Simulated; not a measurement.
## In2HgTe4: biaxial strain +1.50 %, plane normal [001], relaxed out of plane

The parent structure is In$_{2}$HgTe$_{4}$ (space group I-4, No. 82; a = 6.2314 Å, c = 12.4046 Å). Axes: x, y, z lie along a, b, c of the conventional cell.

It is then changed as follows: tensile biaxial strain of 1.50 % in the plane normal to [001], as in epitaxy on a mismatched substrate; the out-of-plane cell vector and the atoms relax.

Method: PBEsol, PAW, cutoff 420 eV, without spin-orbit coupling. Γ-centred 8×8×8 mesh, Fermi–Dirac width 0.05 eV.

| quantity | base | changed | shift |
|---|---|---|---|
| volume per atom | 34.41 Å³ | 34.86 Å³ | +0.45 Å³ |
| space group | I-4 (No. 82) | I-4 (No. 82) | – |
| shortest interatomic distance | 5.301 bohr | 5.314 bohr | +0.0125 bohr |
| energy relative to the base (free energy F) | 0 meV/atom | +1.5 meV/atom | +1.5 meV/atom |
| pressure (mean of the normal stresses, compression positive) | 0.00 GPa | -0.31 GPa | -0.31 GPa |
| band gap | 0.50 eV | 0.52 eV | +0.02 eV |
| gap character | direct at Γ | direct at Γ | – |
| width of the top valence band | 1.12 eV | 1.09 eV | -0.03 eV |
| electron mass | 0.096 mₑ along c, 0.047 mₑ across (at Γ) | 0.10 mₑ out of plane, 0.050 mₑ in plane (at Γ) | – |
| valence-band top at Γ (three highest levels, from the VBM) | 0.00, 0.00, -0.28 eV | 0.00, 0.00, -0.21 eV | – |
| out-of-plane strain | – | -1.66 % | – |
| ratio −ε⊥/ε∥ | – | 1.11 | – |
| mean in-plane stress (compression positive) | – | -0.5 GPa | – |

Cost of the whole job for the changed cell (relaxation, final SCF and bands): roughly 13 core-minutes.

Spin-orbit coupling, missing from the scalar runs, can matter with Hg and Te. Masses are band curvatures over ±0.01 Å⁻¹ around the edge. No phonon test of stability was made.
